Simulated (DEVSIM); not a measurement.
System: Mo/ZrO2/n-GaSb capacitor, at 400 K.

| layer (left to right) | material | thickness (nm) | Nd (cm⁻³) |
|---|---|---|---|
| 1 | ZrO2 | 21.0 | - |
| 2 | GaSb | 3600 | 2.8e16 |

Metal gate on the left, work function 4.6 eV. Fixed charge at the semiconductor interface -1.8e10 cm⁻² (in units of +e); interface traps 3e10 cm⁻² eV⁻¹, uniform in energy, neutral level at 0.5 of the gap above the valence band.

The device is made up for the run: typed textbook-type constants, with dimensions and the other settings drawn at random. Values at 300 K; Nc and Nv go as T^1.5, mobilities as T to minus their exponent, the gap by Varshni's rule with the affinity fixed.

| parameter | ZrO2 | GaSb |
|---|---|---|
| gap (eV) | 5.7 | 0.726 |
| affinity (eV) | 2.6 | 4.06 |
| permittivity | 25 | 15.7 |
| Nc (cm⁻³) | - | 2.1e17 |
| Nv (cm⁻³) | - | 1.8e19 |
| Varshni α (eV/K) | - | 0.00042 |
| Varshni β (K) | - | 140 |

Simulated with DEVSIM: 1D Poisson equation in equilibrium, Boltzmann statistics, complete ionisation; no quantum confinement or tunnelling. Metal contacts follow the ideal Schottky-Mott rule: no Fermi-level pinning, no interface dipoles.

The temperature was swept, all else fixed.

| temperature (K) | minimum of the low-frequency capacitance (μF/cm²) | flat-band voltage (V) | threshold voltage (band bending 2φF) (V) |
|---|---|---|---|
| 250 | 0.0814 | 0.51 | -0.15 |
| 300 | 0.0886 | 0.49 | -0.09 |
| 350 | 0.0991 | 0.48 | -0.03 |
| 400 | 0.114 | 0.46 | 0.03 |
| 450 | 0.135 | 0.44 | 0.09 |
| 500 | 0.168 | 0.42 | 0.16 |

From the first row to the last the minimum of the low-frequency capacitance goes from 0.0814 to 0.168. From the first row to the last the flat-band voltage goes from 0.51 to 0.42.
